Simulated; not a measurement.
## A computed series for Pb: response to strain

The parent structure is Pb in the fcc (Cu type) structure (space group Fm-3m, No. 225; a = 5.034 Å). Axes: x, y, z lie along the cube axes.

Strains are applied to the cell and any free atomic positions relax; under biaxial strain the out-of-plane vector relaxes too.

Levels (PAW): PBE (420 eV, no spin-orbit coupling); r2SCAN (500 eV, no SOC); PBE+SOC (420 eV, noncollinear with spin-orbit coupling).

Pressures by level, all at the geometries relaxed with PBE:

| case | PBE | r2SCAN | PBE+SOC |
|---|---|---|---|
| base | 0.0 GPa | -1.1 GPa | 0.3 GPa |
| biaxial strain −0.81 %, plane normal [110], relaxed out of plane | 0.3 GPa | (withheld) | 0.5 GPa |
| isotropic strain −2.95 % | 4.6 GPa | (withheld) | 4.4 GPa |
| isotropic strain +1.26 % | -1.4 GPa | (withheld) | -1.0 GPa |
| uniaxial strain ε_zz = −2.18 % | 1.0 GPa | -0.2 GPa | 1.1 GPa |
| uniaxial strain ε_zz = −2.15 % | 0.9 GPa | -0.2 GPa | 1.1 GPa |

Q: Complete the table.

A: 
- biaxial strain −0.81 %, plane normal [110], relaxed out of plane, r2SCAN: -0.8 GPa
- isotropic strain −2.95 %, r2SCAN: 3.4 GPa
- isotropic strain +1.26 %, r2SCAN: -2.5 GPa

Single points use the geometry relaxed with PBE. Their cutoffs differ, which shifts pressures a little. Differences between runs with and without spin-orbit coupling are approximate. Without a gap, meshes like the base's 16×16×16 leave anisotropic stresses uncertain by several tenths of a GPa, and small strain energies with them. No phonon test of stability was made.
